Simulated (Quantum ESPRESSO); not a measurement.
Worked example: self-consistent single point of AlN (F-43m, 2 atoms in the cell) in Quantum ESPRESSO.

Computed with PBEsol, SSSP 1.1.2 precision (PBE) pseudopotentials (plane waves; Quantum ESPRESSO 7.5).

```xyz
2
Lattice="-2.1840 0.0000 2.1840 0.0000 2.1840 2.1840 -2.1840 2.1840 0.0000" Properties=species:S:1:pos:R:3 pbc="T T T"
Al     0.0000     0.0000     0.0000
N     -3.2760     3.2760     3.2760
```

Reference input (self-consistent single point, DFT, LDA (PZ), plane waves, GBRV 1.5 ultrasoft (LDA) pseudopotentials): ecutwfc = 40 Ry; ecutrho = 200 Ry; occupations = fixed; potentials = {Al: al_lda_v1.uspp.F.UPF, N: n_lda_v1.2.uspp.F.UPF}; K_POINTS = automatic 7 7 7 0 0 0; nbnd = 6; conv_thr = 1e-10 Ry; mixing_beta = 0.4. This run's input differs from it in these lines:

```diff
@@ -14,6 +14,7 @@
  ntyp = 2,
- ecutwfc = 40,
- ecutrho = 200,
+ ecutwfc = 75,
+ ecutrho = 600,
  occupations = 'fixed',
  nbnd = 6,
+ input_dft = 'pbesol',
 /
@@ -24,4 +25,4 @@
 ATOMIC_SPECIES
-Al    26.9815  al_lda_v1.uspp.F.UPF
-N     14.0070  n_lda_v1.2.uspp.F.UPF
+Al    26.9815  Al.pbe-n-kjpaw_psl.1.0.0.UPF
+N     14.0070  N.oncvpsp.upf
 ATOMIC_POSITIONS {crystal}
```

The program printed (abridged):

```
     Self-consistent Calculation

     iteration #  1     ecut=    75.00 Ry     beta= 0.40

---- Real-time Memory Report at c_bands before calling an iterative solver
           155 MiB given to the printing process from OS
            30 MiB allocation reported by mallinfo(arena+hblkhd)
------------------

     total energy              =     -59.31327960 Ry
     estimated scf accuracy    <       0.54662713 Ry

     iteration #  2     ecut=    75.00 Ry     beta= 0.40

---- Real-time Memory Report at c_bands before calling an iterative solver
           165 MiB given to the printing process from OS
   [... lines left out ...]

---- Real-time Memory Report at c_bands before calling an iterative solver
           168 MiB given to the printing process from OS
            46 MiB allocation reported by mallinfo(arena+hblkhd)
------------------

     total energy              =     -59.43015207 Ry
     estimated scf accuracy    <          1.8E-10 Ry

     iteration # 12     ecut=    75.00 Ry     beta= 0.40

---- Real-time Memory Report at c_bands before calling an iterative solver
           168 MiB given to the printing process from OS
            46 MiB allocation reported by mallinfo(arena+hblkhd)
------------------
     End of self-consistent calculation

     highest occupied, lowest unoccupied level (ev):     6.8469   10.3432

!    total energy              =     -59.43015207 Ry
     estimated scf accuracy    <          3.8E-11 Ry

      -> PAW hartree energy AE =       2.52330347 Ry
      -> PAW hartree energy PS =      -2.51864075 Ry
      -> PAW xc energy AE      =     -36.12796674 Ry
      -> PAW xc energy PS      =       2.37036035 Ry
      -> total E_H with PAW    =       5.55820229 Ry
      -> total E_XC with PAW   =     -42.57628981 Ry

     convergence has been achieved in  12 iterations

     Forces acting on atoms (cartesian axes, Ry/au):

     atom    1 type  1   force =     0.00000000    0.00000000    0.00000000
     atom    2 type  2   force =     0.00000000    0.00000000    0.00000000

     Total force =     0.000000     Total SCF correction =     0.000000

          total   stress  (Ry/bohr**3)                   (kbar)     P=       15.61
   0.00010613  -0.00000000  -0.00000000           15.61       -0.00       -0.00
  -0.00000000   0.00010613   0.00000000           -0.00       15.61        0.00
  -0.00000000   0.00000000   0.00010613           -0.00        0.00       15.61

   JOB DONE.
```

The run converged in 12 iterations. Against the reference run the pressure goes from -2.76 to 1.56 GPa and the gap on the mesh goes from 3.519 to 3.496 eV. The 7 7 7 mesh leaves out the X point, where zinc-blende AlN has its conduction-band minimum, so both values lie above the true indirect gap at their level.

The starting cell comes from a database of computed structures (which also holds hypothetical and non-ambient phases and stackings), without a prior relaxation at this level.
